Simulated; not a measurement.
# Effect of Cs on a Pb site (antisite) on CsPbBr3

Base system: a 20-atom supercell of CsPbBr3 in the cubic perovskite structure (space group Pm-3m, No. 221; a = 5.872 Å) at its relaxed geometry.

Now apply this change: a neutral Cs on a Pb site (antisite), atoms relaxed at fixed cell, starting from a slightly rattled geometry.

Computed with an electronic-structure code, PBEsol, PAW, cutoff 420 eV, spin-orbit coupling left out, earlier PAW set. Settings: 3×3×3 k-points, 0.01 eV Fermi–Dirac smearing.

```json
[
 {"quantity": "pressure", "base": "0.0 GPa", "changed": "0.1 GPa", "shift": "+0.1 GPa"},
 {"quantity": "gap of the supercell", "base": "1.44 eV", "changed": "zero", "shift": "–"},
 {"quantity": "shift of the substituted atom off its lattice site", "base": "–", "changed": "0.46 Å", "shift": "–"}
]
```

The cell is small, so the values are those of an ordered compound at a high defect concentration; dilute-limit values will differ. The mesh was chosen for an insulator and is coarse for the gapless case. Spin-orbit coupling, missing from the scalar runs, can matter with Pb. Seeded moments were not kept for Cs on a Pb site (antisite). Cubic CsPbBr3 is stable only at high temperature. The base was held cubic, while the rattled defect cell was free to tilt and distort, so the 0.46 Å shift and the other changes mix the defect's effect with the host's own instability. The defect cell is spin-polarised and ends with 0.0 μB. This is not the structure that CsPbBr3 has at room temperature and ambient pressure.
